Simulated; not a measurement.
The starting structures come from a database of crystals and need not be the phases stable at ambient conditions.

 Where the default PAW files enter, the runs use the earlier of the program's two default sets.

Evanescent states of K$_{2}$PtCl$_{4}$ (P4/mmm, not sure to be the ambient phase, 7 atoms a cell, 29.1 Å³ an atom) along the normal of (100)

Level of theory: r2SCAN (plane waves, PAW).

No gap correction and no spin-orbit coupling.

Energies count from the valence-band top; κ is the least over a 8×4 mesh across the current.

```json
[
 {"E (eV)": "0.06", "κ (1/Å)": "0.244", "where": "Γ"},
 {"E (eV)": "0.17", "κ (1/Å)": "0.328", "where": "off Γ"},
 {"E (eV)": "0.28", "κ (1/Å)": "0.376", "where": "off Γ"},
 {"E (eV)": "0.39", "κ (1/Å)": "0.418", "where": "off Γ"},
 {"E (eV)": "0.49", "κ (1/Å)": "0.418", "where": "off Γ"},
 {"E (eV)": "0.60", "κ (1/Å)": "0.409", "where": "off Γ"},
 {"E (eV)": "0.71", "κ (1/Å)": "0.399", "where": "off Γ"},
 {"E (eV)": "0.82", "κ (1/Å)": "0.388", "where": "off Γ"},
 {"E (eV)": "0.94", "κ (1/Å)": "0.376", "where": "off Γ"},
 {"E (eV)": "1.04", "κ (1/Å)": "0.363", "where": "off Γ"},
 {"E (eV)": "1.16", "κ (1/Å)": "0.349", "where": "off Γ"},
 {"E (eV)": "1.26", "κ (1/Å)": "0.334", "where": "off Γ"},
 {"E (eV)": "1.38", "κ (1/Å)": "0.317", "where": "off Γ"},
 {"E (eV)": "1.49", "κ (1/Å)": "0.298", "where": "off Γ"},
 {"E (eV)": "1.59", "κ (1/Å)": "0.277", "where": "off Γ"},
 {"E (eV)": "1.71", "κ (1/Å)": "0.253", "where": "off Γ"},
 {"E (eV)": "1.81", "κ (1/Å)": "0.224", "where": "off Γ"},
 {"E (eV)": "1.93", "κ (1/Å)": "0.189", "where": "off Γ"},
 {"E (eV)": "2.04", "κ (1/Å)": "0.140", "where": "off Γ"},
 {"E (eV)": "2.15", "κ (1/Å)": "0.049", "where": "off Γ"}
]
```

How thick must the barrier be to attenuate the transmission by 10^6 when the electrodes' Fermi level lies at 0.17 eV, and what attenuation does that film give at 1.71 eV?

d = 6 ln 10 / (2 × 0.328) = 21.1 Å. At 1.71 eV it gives 6 × 0.253/0.328 = 4.6 decades.
